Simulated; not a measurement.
## Effect of uniaxial strain ε_xx = +1.80 % on ZnF2

The parent structure is ZnF₂ in the rutile structure (space group P4_2/mnm, No. 136; a = 4.8011 Å, c = 3.1749 Å). Axes: x, y, z lie along a, b, c of the conventional cell.

Now apply this change: the cell is stretched by 1.80 % along x with no lateral relaxation, atoms relaxed at fixed cell.

All numbers come from DFT with PBE, PAW potentials and a 420 eV plane-wave cutoff, no spin-orbit coupling. Settings: 7×7×10 k-points, 0.05 eV Fermi–Dirac smearing.

```csv
quantity,base,changed,shift
volume per atom,12.20 Å³,12.42 Å³,+0.22 Å³
space group,P4_2/mnm (No. 136),Pnnm (No. 58),–
shortest interatomic distance,2.067 Å,2.073 Å,+0.0066 Å
energy relative to the base (free energy F),0 meV/atom,+1.4 meV/atom,+1.4 meV/atom
"pressure (mean of the normal stresses, compression positive)",0.00 GPa,-1.52 GPa,-1.526 GPa
band gap,3.52 eV,3.50 eV,-0.02 eV
gap character,–,"indirect, U → Γ",–
smallest direct gap,3.53 eV,3.54 eV,+0.016 eV
electron mass,"0.41 mₑ along c, 0.45 mₑ across (at Γ)","0.40 mₑ along z, 0.45 mₑ across (at Γ)",–
largest internal atomic displacement,–,0.013 Å,–
"stress (xx, yy, zz, yz, xz, xy; compression positive)",–,"(-1.89, -1.29, -1.40, 0.00, 0.00, 0.00) GPa",–
```

Cost of the whole job for the changed cell (relaxation, final SCF and bands): roughly 30 core-seconds.

Masses are band curvatures over ±0.01 Å⁻¹ around the edge. No phonon test of stability was made. k-point labels follow each cell's own Brillouin zone.
